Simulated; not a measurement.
The starting structures come from a database of crystals and need not be the phases stable at ambient conditions.

Data:

```xyz
2
Lattice="1.3246 0.7648 4.2399 -1.3246 0.7648 4.2399 0.0000 -1.5295 4.2399" Properties=species:S:1:pos:R:3 pbc="T T T"
Mn     0.0000     0.0000     6.3598
Ir     0.0000     0.0000     0.0000
```

Space group of this cell: R-3m. The cell is taken as given; by PBEsol its mean pressure is -8.0 GPa.

Signs of the converged moments (0: under 0.4 μB), in the order of the atoms: + 0.

The collinear ferromagnetic order is imposed and was not compared with others. The moments are laid along axes of the conventional cell, in Cartesian components: c = (0.00, 0.00, 1.00); a = (1.00, 0.00, 0.00); a+2b = (0.00, 1.00, 0.00). Mesh 22×22×22, Fermi-Dirac width 0.05 eV; energies are free energies at that width, and shape anisotropy is left out.

Problem. How large is the magnetocrystalline anisotropy by the program with PBEsol with self-consistent spin-orbit coupling?

Solution. Small: the directions lie within 0.02 meV a cell, under 0.1 meV a magnetic atom, which this mesh doesn't resolve reliably.
